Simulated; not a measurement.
Start from IrO$_{2}$ in the rutile structure (space group P4_2/mnm, No. 136).

```
IrO2
1.0
    4.48769     0.00000     0.00000
    0.00000     4.48769     0.00000
    0.00000     0.00000     3.16146
Ir O
2 4
Direct
  0.00000   0.00000   0.00000
  0.50000   0.50000   0.50000
  0.30859   0.30859   0.00000
  0.80859   0.19141   0.50000
  0.19141   0.80859   0.50000
  0.69141   0.69141   0.00000
```

Cartesian axes are those of the cell as printed.

All numbers come from r2SCAN (PAW, no SOC).

Before the change:

| Quantity | Value |
|---|---|
| Pressure | 0.0 GPa |
| Shortest interatomic distance | 3.701 bohr |

The change: uniaxial strain ε_zz = +5.67 %, all other strain components held at zero, atoms relaxed at fixed cell.

### Question
Estimate the effect on the energy relative to the base, pressure, largest internal atomic displacement and shortest interatomic distance.

### Answer
The energy rises by 66 meV/atom; the pressure (mean of the normal stresses, compression positive) goes from zero to -17.2 GPa; the largest internal atomic displacement is 0.022 Å; the shortest interatomic distance rises by 0.041 bohr to 3.742 bohr.

Without a gap, meshes like the base's 11×11×15 leave anisotropic stresses uncertain by several tenths of a GPa, and small strain energies with them. Stability against distortions was not tested. No Hubbard U is applied, and correlation can decide whether such a compound is a metal. The final runs are not spin-polarised.
